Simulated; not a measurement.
**Response to strain in Cs2AgBiBr6**

Consider Cs₂AgBiBr₆ (space group Fm-3m, No. 225).

```
CELL_PARAMETERS angstrom
      0.00000     5.73848     5.73848
      5.73848     0.00000     5.73848
      5.73848     5.73848     0.00000
ATOMIC_POSITIONS crystal
  Cs 0.25000 0.25000 0.25000
  Cs 0.75000 0.75000 0.75000
  Ag 0.50000 0.50000 0.50000
  Bi 0.00000 0.00000 0.00000
  Br 0.74863 0.25137 0.25137
  Br 0.25137 0.74863 0.74863
  Br 0.25137 0.74863 0.25137
  Br 0.74863 0.25137 0.74863
  Br 0.25137 0.25137 0.74863
  Br 0.74863 0.74863 0.25137
```

Cartesian axes are those of the cell as printed.

Strains are applied to the cell and any free atomic positions relax; under biaxial strain the out-of-plane vector relaxes too.

Calculations: PBE (PAW; 420 eV plane waves; no spin-orbit coupling).

Notes on the quantities. energy relative to the base: free energy F.

| case | space group | band gap | energy relative to the base | volume per atom |
|---|---|---|---|---|
| base | Fm-3m (No. 225) | 1.32 eV | 0 meV/atom | 37.79 Å³ |
| biaxial strain −2.72 %, plane normal [001], relaxed out of plane | I4/mmm (No. 139) | 1.14 eV | +6.9 meV/atom | 36.80 Å³ |
| biaxial strain +3.28 %, plane normal [110], relaxed out of plane | Immm (No. 71) | 1.27 eV | +6.7 meV/atom | 39.09 Å³ |
| uniaxial strain ε_xx = +3.45 % | I4/mmm (No. 139) | 1.30 eV | +3.5 meV/atom | 39.10 Å³ |
| uniaxial strain ε_zz = −4.09 % | I4/mmm (No. 139) | 1.10 eV | +8.0 meV/atom | 36.25 Å³ |
| tensor shear ε_xz = +2.34 % | Immm (No. 71) | 1.30 eV | +1.7 meV/atom | 37.77 Å³ |
| tensor shear ε_xz = −1.39 % | Immm (No. 71) | 1.31 eV | +0.6 meV/atom | 37.79 Å³ |
| tensor shear ε_xy = −2.28 % | Immm (No. 71) | 1.30 eV | +1.6 meV/atom | 37.77 Å³ |

A biaxial case was relaxed in a doubled cell and then solved in the primitive one. With Bi present, leaving out spin-orbit coupling can change the band edges. Stability against distortions was not tested.
